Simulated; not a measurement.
## SrO, response to strain

Base system: SrO in the rock salt structure (space group Fm-3m, No. 225; a = 5.122 Å). Axes: x, y, z lie along the cube axes.

Strains are applied to the cell and any free atomic positions relax; under stress the whole cell relaxes.

Level of theory: PBEsol (PAW, no spin-orbit coupling).

Notes on the quantities. energy relative to the base: free energy F.

```tsv
case	electron mass	energy relative to the base	gap character	shortest interatomic distance	band gap
base	1.2 mₑ along k, 0.39 mₑ across (at X)	0 meV/atom	indirect, Γ → X	2.561 Å	3.20 eV
isotropic strain −4.77 %	1.2 mₑ along k, 0.35 mₑ across (at X)	+120 meV/atom	direct at X	2.439 Å	2.96 eV
isotropic strain +1.33 %	1.2 mₑ along k, 0.40 mₑ across (at X)	+7.4 meV/atom	indirect, Γ → X	2.595 Å	3.22 eV
isotropic strain +1.63 %	1.2 mₑ along k, 0.40 mₑ across (at X)	+11 meV/atom	indirect, Γ → X	2.603 Å	3.22 eV
isotropic strain +4.38 %	0.32 mₑ (at Γ)	+73 meV/atom	direct at Γ	2.673 Å	3.08 eV
uniaxial strain ε_yy = −4.27 %	1.2 mₑ along k, 0.38 mₑ across (at X)	+21 meV/atom	indirect, Γ → M	2.452 Å	2.91 eV
tensor shear ε_yz = +2.01 %	–	+4.6 meV/atom	indirect, Γ → X	2.561 Å	3.14 eV
uniaxial stress, 5 GPa compression along z	1.2 mₑ along k, 0.39 mₑ across (at X)	+6.5 meV/atom	indirect, Γ → M	2.495 Å	3.02 eV
tensor shear ε_xy = −0.88 %	1.2 mₑ along k, 0.39 mₑ across (at X)	+0.9 meV/atom	indirect, Γ → X	2.561 Å	3.17 eV
uniaxial stress, 1 GPa tension along z	1.2 mₑ along k, 0.39 mₑ across (at X)	+0.3 meV/atom	indirect, Γ → X	2.558 Å	3.18 eV
```

Effective masses come from finite differences of ±0.01 Å⁻¹. Along k means along the line from Γ to the band edge. Beyond what the load breaks, stability against distortions was not tested. Labels of the gap are those of the standard path for the cell's own space group. In the electron mass column, X means an X point of the cubic cell; the one along the compressed axis is called M in the tetragonal cells.
